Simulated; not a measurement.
V2N: pressure series

Start from V$_{2}$N (space group P-31m, No. 162; a = 4.850 Å, c = 4.490 Å; a cell from a computed database, its experimental status unchecked).

Cell and atoms are relaxed at each pressure.

All numbers come from PBEsol (plane waves to 420 eV, PAW, no spin-orbit coupling).

```json
[
 {"pressure (GPa)": "-2", "volume per atom (Å³/atom)": "10.236"},
 {"pressure (GPa)": "-1", "volume per atom (Å³/atom)": "10.199"},
 {"pressure (GPa)": "0", "volume per atom (Å³/atom)": "10.164"},
 {"pressure (GPa)": "0.3", "volume per atom (Å³/atom)": "10.154"},
 {"pressure (GPa)": "0.7", "volume per atom (Å³/atom)": "10.140"},
 {"pressure (GPa)": "1.5", "volume per atom (Å³/atom)": "?"},
 {"pressure (GPa)": "3", "volume per atom (Å³/atom)": "10.061"},
 {"pressure (GPa)": "5", "volume per atom (Å³/atom)": "9.996"},
 {"pressure (GPa)": "10", "volume per atom (Å³/atom)": "9.841"}
]
```

Question: Fit the third-order Birch–Murnaghan form P(V) = (3B₀/2)[(V₀/V)^(7/3) − (V₀/V)^(5/3)]·[1 + (3/4)(B₀′ − 4)((V₀/V)^(2/3) − 1)] (squares taken in P) to the rows shown and predict the withheld row.

Answer: Least squares on the printed values gives V₀ = 10.164 Å³/atom, B₀ = 289 GPa, B₀′ = 4.2; this predicts 10.112 Å³/atom, and the run gives 10.112 Å³/atom, in agreement.

Load acts through the strain it causes; cell and atoms are relaxed under it. Stability against distortions was not tested. No other phases were tried under pressure. Starting moments died away, wholly or in part, for the base; another magnetic solution may exist. All final runs are without spin polarisation. An odd electron count without spin: V2N.

The program is an electronic-structure code.
